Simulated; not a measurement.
**CuI, response to strain and stress**

Start from CuI in the zinc blende structure (space group F-43m, No. 216; a = 5.939 Å). Axes: x, y, z lie along the cube axes.

Atoms relax in every strained cell; under biaxial strain the out-of-plane vector relaxes, under stress the whole cell.

Method: PBEsol (plane waves to 420 eV, PAW, no spin-orbit coupling).

Candidates:
(a) biaxial strain +4.34 %, plane normal [111]
(b) strain (xx, yy, zz, yz, xz, xy) = (+0.37, +0.50, −2.63, +0.94, +0.61, +0.41) %
(c) shear ε_xz = −1.42 %
(d) shear ε_xz = +3.33 %

For the base:

```
Property    Value
--------  -------
Band gap  1.17 eV
```

Problem. Order them by band gap, highest first.

Solution. (b) strain (xx, yy, zz, yz, xz, xy) = (+0.37, +0.50, −2.63, +0.94, +0.61, +0.41) % (1.18 eV), (c) shear ε_xz = −1.42 % (1.14 eV), (d) shear ε_xz = +3.33 % (1.08 eV), (a) biaxial strain +4.34 %, plane normal [111] (0.97 eV)

Spin-orbit coupling is missing from the scalar runs, and it is large for I. No symmetry-breaking start was tried, so stability is untested. So far from ambient conditions the real material may have changed phase. Cells without starting moments had no spin polarisation.

The program is a quantum-chemistry and plane-wave code.
